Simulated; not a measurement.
## CaS: strain along the normal

CaS (rock salt, Fm-3m, 23.296 Å³/atom at rest) under an equal strain ε in the (001) plane with the normal axis free, as in a coherent film. PBE in a plane-wave DFT program (PAW, default set), 420 eV, 10×10×10 Γ-centred mesh, Fermi-Dirac smearing 0.05 eV; ions are relaxed within the symmetry of each cell.

Here s stands for strain and y for normal strain.

```
strain (%)  normal strain (%)
----------  -----------------
-3.00                       ?
-1.50                    0.59
-1.00                    0.39
-0.50                    0.18
0.00                     0.00
0.50                    -0.20
1.00                    -0.38
1.50                    -0.57
```

Fit y of the 7 rows that show it with a straight line. Means: s 0, y 0.001. About the means, the sum of products is -2.7000 and the sum of squares of s is 7.0000; the slope is their ratio. Least squares gives y = 0.001 - 0.3857·s. Residuals (row less fit): 0.010, 0.003, -0.014, -0.001, -0.008, 0.005, 0.008; standard error 0.010 (degrees of freedom: 5). The slope, -0.39 ± 0.00, is the elastic response of the normal axis, −2C12/C11 for this plane.

**Question.** What does the fit predict for y at s = -3.00, and how far is the calculated value from it?

**Answer.** y = 0.001 - 0.3857 × (-3.0) = 1.158%. The calculation gives 1.21%, 0.052% above the prediction (2.9 % of the range of y in the table). The row lies outside the fitted rows, so this is an extrapolation. From the scatter of the fitted rows alone, a prediction at this place has a standard error of 0.015%, so the miss is 3.5 times that.

One order more, fitted to all 13 runs of the series, follows each within 0.01, so the miss is the next term of a smooth law. Rows are the converged runs of the series near zero and its far end; series whose fitted rows scatter by over a few per cent of the range, as at a crossing or softening among them, aren't shown in this form. Most that stay on the fit to the last digits aren't either.
